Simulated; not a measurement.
Results of PBE-D3(BJ) (PAW) for Hf₃N₄ (I-43d, No. 220).

Run with plane-wave cutoff 500 eV, 8×8×8 k mesh, Fermi–Dirac smearing 0.05 eV, scalar-relativistic PAW data made under PBE.

Cell (relaxed at this level):

```
Hf3N4
1.0
   -3.33956     3.33956     3.33956
    3.33956    -3.33956     3.33956
    3.33956     3.33956    -3.33956
Hf N
6 8
Direct
  0.87500   0.25000   0.12500
  0.75000   0.37500   0.62500
  0.62500   0.75000   0.37500
  0.25000   0.12500   0.87500
  0.12500   0.87500   0.25000
  0.37500   0.62500   0.75000
  0.50000   0.00000   0.63751
  0.00000   0.13751   0.50000
  0.86249   0.86249   0.86249
  0.13751   0.50000   0.00000
  0.00000   0.63751   0.50000
  0.50000   0.00000   0.13751
  0.63751   0.50000   0.00000
  0.36249   0.36249   0.36249
```

Problem. Give the computed band gap.

Solution. 
- band gap: 1.07 eV (on the SCF k mesh)

Measured, for comparison: band gap 1.8 eV (temperature not stated, not corrected to a static lattice, N 1s X-ray absorption and emission; as tabulated in Yablonskikh et al. (2013), doi:10.1002/pssa.201330338).

Note: the relaxation could not lower the start's symmetry, so the cell can be a saddle point above a distorted one.

Spin–orbit coupling is not included.

Computed values are for the static lattice.

The result took around 2.7 core-minutes (rough).
